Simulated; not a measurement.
## SiSe2 (model structure, started from the fluorite type, Fm-3m, No. 225, 3 atoms in the cell): formation enthalpy by level of theory

No measured value is used here.

| level (code) | value (eV/atom) |
|---|---|
| PBE | 0.397 |
| PBEsol | 0.316 |
| PBE-D3(BJ) | 0.351 |

PBE-D3(BJ): a distance lies near a switch of the dispersion term, which can move the cell. Each level is taken at its own relaxed cell. The program's density-functional and Hartree–Fock values are scalar-relativistic unless marked +SOC, with PAW data made under PBE.

A model structure was made by putting elements into a prototype or built by hand; it is no filed structure, need not be a known phase, and can be a saddle point held by its symmetry.

The program is an electronic-structure code.
